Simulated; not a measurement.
Start from BP in the zinc blende structure (space group F-43m, No. 216; a = 4.5484 Å). Axes: x, y, z lie along the cube axes.

Structures relaxed with PBE, PAW, 420 eV (no SOC).

Base:

Simulated powder pattern, Cu Kα1, λ = 1.54056 Å (kinematic, ideal powder, no thermal factors, no anomalous dispersion; the 14 strongest lines at most, above 2 %, up to 2θ = 90°):

```
2θ (°)  I/Imax (%)    hkl
------  ----------  -----
34.11          100  (111)
39.60           25  (200)
57.24           43  (220)
68.34           35  (311)
71.84          5.8  (222)
85.28          7.1  (400)
```

Perturbation: biaxial strain −0.83 %, plane normal [111], relaxed out of plane (Cartesian); in-plane vectors clamped, the third vector and the atoms free.

Problem. How do the reflections move or split?

Solution. 
Simulated powder pattern, Cu Kα1, λ = 1.54056 Å (kinematic, ideal powder, no thermal factors, no anomalous dispersion; the 14 strongest lines at most, above 2 %, up to 2θ = 90°):

```csv
2θ (°),d (Å),I/Imax (%),hkl
34.06,2.630,34,(1 -1 1)
34.37,2.607,100,(111)
39.80,2.263,33,(200)
57.35,1.605,29,(202)
57.76,1.595,28,(220)
68.41,1.370,12,(3 -1 1)
68.78,1.364,23,(311)
68.97,1.360,12,(131)
72.44,1.304,5.8,(222)
85.82,1.131,9.6,(400)
```

The indices refer to the base's conventional cell; one index is shown for lines that coincide. The space group is now R3m (No. 160).

Stability against distortions was not tested.
